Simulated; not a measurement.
Input and output of a self-consistent single point for NiSi2 (P1, 3 atoms in the cell) (unnamed code).

Computed with PBE, PAW files (plane waves; the unnamed code).

```
NiSi2
1.0
    0.00000     2.70500     2.70500
    2.70500     0.00000     2.70500
    2.70500     2.70500     0.00000
Si Ni
2 1
Direct
  0.25159   0.27129   0.23782
  0.74035   0.74185   0.75848
  0.00806   0.98686   0.00369
```

Reference input (self-consistent single point, DFT, PBE, plane waves, PAW files): kpoints.mp_grid.grid = 8 8 8; hamiltonian.xc = pbe; hamiltonian.pseudopotentials = {kind: paw} (an earlier, softer set of the program's PAW files); scf.occupations.method = gaussian; scf.occupations.width = 0.0147 Ry. This run's input differs from it in these lines:

Unnamed-code input:
```diff
@@ -10,3 +10,3 @@
 kpoints:
-  mp_grid: { grid: [8, 8, 8] }
+  mp_grid: { grid: [12, 12, 12] }
 hamiltonian:
```

Log, with long lists cut:

```
SCF iter   1: F=—  HF=-7113.244731 eV  |F-HF|=—  |Δ(HF+E_count)|=         —  Δρ=9.50e-2  dr2=4.36e0  ethr=3.10e-3  ⟨swp⟩=5.4  Hψ=75365  notcnv=0
all-band conjugate gradients solve this SCF's bands
preconditioner: auto → Kerker (q_TF=auto, 2.544 Å⁻¹)
SCF iter   2: F=—  HF=-7112.674411 eV  |F-HF|=—  |Δ(HF+E_count)|=   5.70e-1  Δρ=3.85e-2  dr2=1.05e0  ethr=3.10e-3  ⟨swp⟩=2.8  Hψ=29963  notcnv=0  defer=18
   [... lines left out ...]
SCF iter   6: F=—  HF=-7112.348811 eV  |F-HF|=—  |Δ(HF+E_count)|=   3.80e-4  Δρ=2.55e-3  dr2=2.51e-3  ethr=4.02e-5  ⟨swp⟩=1.0  Hψ=14742  notcnv=0  defer=14
SCF iter   7: F=—  HF=-7112.348717 eV  |F-HF|=—  |Δ(HF+E_count)|=   9.32e-5  Δρ=3.99e-4  dr2=6.73e-5  ethr=9.66e-6  ⟨swp⟩=1.1  Hψ=15155  notcnv=0  defer=14
SCF iter   8: F=—  HF=-7112.348728 eV  |F-HF|=—  |Δ(HF+E_count)|=   1.03e-5  Δρ=3.68e-5  dr2=5.46e-7  ethr=2.59e-7  ⟨swp⟩=2.3  Hψ=21351  notcnv=0  defer=14
SCF iter   9: F=-7112.348728 eV  HF=-7112.348728 eV  |F-HF|=8.26e-9  |Δ(HF+E_count)|=   4.09e-7  Δρ=7.31e-6  dr2=1.38e-8  ethr=3.85e-10  ⟨swp⟩=6.8  Hψ=80376  notcnv=0
SCF 1 converged in 9 iterations: F = -7112.348728 eV  dr2 = 1.38e-8
Free energy (F): -7112.348728 eV
Internal energy: -7112.330762 eV  (E = F + TS)
E sigma→0 (E₀):  -7112.339745 eV
Entropy (-TS):   -0.017966 eV (-5.989 meV/atom)
Fermi energy:    13.157039 eV
--- Forces (eV/Å), atoms counted from 1 ---
  atom   1  Si    -0.40571183     0.44860904    -0.77825299
  atom   2  Si    -0.09206351     0.12393247     0.52751290
  atom   3  Ni     0.49776875    -0.57253541     0.25073661
--- Stress (GPa, compression-positive) ---
        3.504036      -3.737402       1.048939
       -3.737402       3.458290      -1.035751
        1.048939      -1.035751       4.189683
  P = ⅓ Tr σ = 3.7173 GPa (37.173 kbar)
  The stress holds the Pulay correction. Without it, at fixed plane waves, as pw.x and ABINIT print it: P = 3.6818 GPa
```

The run converged in 9 iterations. Against the reference run the free energy stays essentially unchanged (within 1 meV/atom), the pressure hardly changes (3.73 to 3.72 GPa) and the largest force goes from 0.963 to 0.986 eV/Å.

The starting cell has typed, rounded lattice constants, without a prior relaxation at this level. Its atoms were displaced at random from the sites of space group no. 225. Spin polarisation is off. With a pressure of about 4 GPa the cell is away from its equilibrium volume at this level. The unnamed code's pressure includes its estimate of the finite-basis (Pulay) stress.

Cost on one core of a shared machine: roughly 40 s.
